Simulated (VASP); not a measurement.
## MgO: energy against volume

MgO (rock salt, Fm-3m, 8.906 Å³/atom and stress up to 0.23 GPa in the relaxed cell, cube axes along x, y and z) under an equal strain ε along all three axes. LDA in VASP (plane waves, PAW), 600 eV, 12×12×12 Γ-centred mesh, Gaussian smearing 0.05 eV; ions are relaxed, or left where forces stay under 0.02 eV/Å, within the symmetry of each cell.

Here V stands for volume and E for E less E0.

```csv
volume (Å³/atom),E less E0 (meV/atom),pressure (GPa)
8.128,?,?
8.382,19.78,12.05
8.511,11.07,8.67
8.641,4.94,5.51
8.773,1.30,2.54
8.906,0.00,-0.23
9.040,0.94,-2.83
9.176,4.01,-5.25
9.313,9.14,-7.52
9.451,16.22,-9.64
```

Task: Using the third-order Birch-Murnaghan form, a cubic in V^(-2/3), estimate the missing E at V = 8.128 from the other rows, showing the fit.

Result: With u = V^(-2/3) - 0.233, the rows have u = 0.009345, 0.006890, 0.004478, 0.002090, -0.000256, -0.002562, -0.004844, -0.007087, -0.009292. Least squares gives E = 0.021 + 175.01·u + 206915·u² + 61026·u³. Residuals (row less fit): 0.004, 0.001, -0.019, 0.009, 0.010, 0.010, -0.011, -0.011, 0.009; standard error 0.014 (degrees of freedom: 5). Its minimum lies at u = -0.000423, so V0 = (0.232577)^(-3/2) = 8.916. There d²E/du² = 413700 and d³E/du³ = 366200, so B0 = (4/9) × 8.916^(-7/3) × 413700 × 0.160218 = 179 GPa (the last factor turns the table's units into GPa). At the withheld row, u = 0.014368, so E = 0.021 + 175.01 × 0.014368 + 206915 × 0.014368² + 61026 × 0.014368³ = 45.432 meV/atom. The calculation gives 45.42 meV/atom, 0.012 meV/atom below the prediction (0.0 % of the range of E in the table). The row lies outside the fitted rows, so this is an extrapolation. From the scatter of the fitted rows alone, a prediction at this place has a standard error of 0.069 meV/atom, so the miss is 0.2 times that.

Other structures, which can take over under pressure, weren't tried. The same form fitted to the pressure column gives B0' = 4.1. The pressures carry the Pulay stress of the finite plane-wave basis, which makes them slightly too low against the slope of the energies: they pass zero below 8.906 Å³/atom, while the fitted energy has its minimum at 8.916. Rows are the converged runs of the series near zero and its far end; series whose fitted rows scatter by over a few per cent of the range, as at a crossing or softening among them, aren't shown in this form.
